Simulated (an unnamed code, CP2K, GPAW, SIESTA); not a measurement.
Code comparison for a sheet of PtS2 (3 atoms in the cell)

Band-structure calculation.

```xyz
3
Lattice="3.4347 0.0000 0.0000 -1.7174 2.9746 0.0000 0.0000 0.0000 16.7926" Properties=species:S:1:pos:R:3 pbc="T T T"
Pt    -0.0552    -0.0018     8.3937
S      0.0291     1.9580     9.7704
S      1.7434     1.0184     7.0249
```

Shared settings, as the unnamed code writes them: kpoints.mp_grid.grid = 8 8 1; scf.occupations.method = gaussian; scf.occupations.width = 0.02 Ry. Potentials and cutoffs stand in the table.

| code | model | gap along the path (eV) | smallest direct gap (eV) | cutoff |
|---|---|---|---|---|
| GPAW | PBE, GPAW PAW datasets PBE (gpaw-data 1.0.1) | 1.36 | 1.62 | 600 eV |
| SIESTA | GGA PBE, numerical atomic orbitals DZP, PseudoDojo PBE standard norm-conserving potentials (rewritten from UPF to PSML) | 1.33 | 1.66 | grid 300 Ry |
| CP2K | PBE, GPW, DZVP-MOLOPT-SR-GTH basis, GTH-PBE potentials (GTH_POTENTIALS) | 1.45 | 1.74 | grid 500 Ry |
| unnamed code | PBE, PAW files | 1.40 | 1.68 | default |

On the unnamed code's run: spin-orbit coupling is off.

The spread over the programs that give each value: gap along the path within 0.12 eV; smallest direct gap within 0.12 eV.

SIESTA and CP2K use small atom-centred bases, whose incompleteness enters pressures, forces and empty levels differently from a plane-wave cutoff.

The starting cell was generated: these elements placed on a structure prototype, without a prior relaxation; it need not be a known phase or ordering of this composition. Its atoms were displaced at random.

Left out of this page: Quantum ESPRESSO and FLEUR (not drawn, or without a comparable value).

Keys are those of the unnamed code.
